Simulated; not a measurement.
The starting structures come from a database of crystals and need not be the phases stable at ambient conditions.

By PBEsol, the system below comes out a metal.

Open channels of MnRh (Pm-3m, CsCl type, not sure to be the ambient phase, 2 atoms a cell, 13.9 Å³ an atom, -8 GPa at this level) against energy

Calculation: PBEsol (plane waves, PAW).

Direction: normal of (001); mesh across the current 30×30; rigid bands, no spin-orbit coupling. The ferromagnetic order is imposed.

| E − E_F (eV) | G/A, both spins (10¹⁵ S/m²) |
|---|---|
| -1.5 | 1.8 |
| -1.3 | (withheld) |
| -1.1 | 1.5 |
| -0.9 | 1.5 |
| -0.7 | 1.3 |
| -0.5 | (withheld) |
| -0.3 | 1.1 |
| -0.1 | 0.99 |
| 0.1 | 0.97 |
| 0.3 | 0.81 |
| 0.5 | 0.59 |
| 0.7 | 0.66 |
| 0.9 | 1.2 |
| 1.1 | 1.3 |
| 1.3 | 1.5 |
| 1.5 | 1.4 |

Q: Fill in the missing entries.

A: 
- -1.3, G/A, both spins (10¹⁵ S/m²): 1.9
- -0.5, G/A, both spins (10¹⁵ S/m²): 1.0
